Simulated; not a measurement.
Seebeck coefficient (μV/K, mean over directions) of n-type Li2O (Fm-3m) against carrier density, the program with PBEsol, rigid bands. Computed gap 4.88 eV; densities at which minority carriers matter at this gap, or further valleys turn the trend, are left out. Conductivity mass 0.52 mₑ (harmonic mean over directions), N_c = 2.9e19 cm⁻³ at 300 K.

```json
[
 {"electron density": "1e16 cm⁻³", "300 K": "?", "500 K": "-970"},
 {"electron density": "1e17 cm⁻³", "300 K": "-705", "500 K": "-771"},
 {"electron density": "1e18 cm⁻³", "300 K": "-507", "500 K": "-573"},
 {"electron density": "3e18 cm⁻³", "300 K": "-412", "500 K": "-479"},
 {"electron density": "1e19 cm⁻³", "300 K": "-310", "500 K": "-376"},
 {"electron density": "3e19 cm⁻³", "300 K": "-221", "500 K": "-283"},
 {"electron density": "1e20 cm⁻³", "300 K": "-133", "500 K": "-188"},
 {"electron density": "3e20 cm⁻³", "300 K": "?", "500 K": "-113"},
 {"electron density": "1e21 cm⁻³", "300 K": "?", "500 K": "-56"}
]
```

Question: Some entries are withheld; supply them.

Answer: 
- 1e16 cm⁻³, 300 K: -903
- 3e20 cm⁻³, 300 K: -72
- 1e21 cm⁻³, 300 K: -34

Rigid bands with a gap fixed in temperature, one relaxation time for all states, no polarons or phonon drag, and whether or not such doping can be reached. Spin-orbit coupling is left out.
